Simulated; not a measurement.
Base system: InSb in the zinc blende structure (space group F-43m, No. 216; a = 6.5559 Å).

Structures relaxed with r2SCAN (PAW; 500 eV plane waves; no spin-orbit coupling).

Base:

Simulated powder pattern, Cu Kα1, λ = 1.54056 Å (kinematic, ideal powder, no thermal factors, no anomalous dispersion; the 8 strongest lines at most, above 2 %, up to 2θ = 90°):

```tsv
2θ (°)	I/Imax (%)	hkl
23.48	100	(111)
38.82	80	(220)
45.87	49	(311)
56.07	13	(400)
61.61	20	(331)
70.28	27	(422)
75.25	15	(511)
88.07	15	(531)
```

Now apply this change: an isotropic linear strain of +2.45 %, atoms relaxed at fixed cell.

Task: Where do the lines fall after the change?

Result: 
Simulated powder pattern, Cu Kα1, λ = 1.54056 Å (kinematic, ideal powder, no thermal factors, no anomalous dispersion; the 8 strongest lines at most, above 2 %, up to 2θ = 90°):

```csv
2θ (°),d (Å),I/Imax (%),hkl
22.91,3.878,100,(111)
37.86,2.375,81,(220)
44.71,2.025,50,(311)
54.61,1.679,14,(400)
59.99,1.541,20,(331)
68.37,1.371,27,(422)
73.16,1.293,15,(333)
85.45,1.135,15,(531)
```

The indices refer to the base's conventional cell; one index is shown for lines that coincide.

Stability against distortions was not tested. All final runs are without spin polarisation.
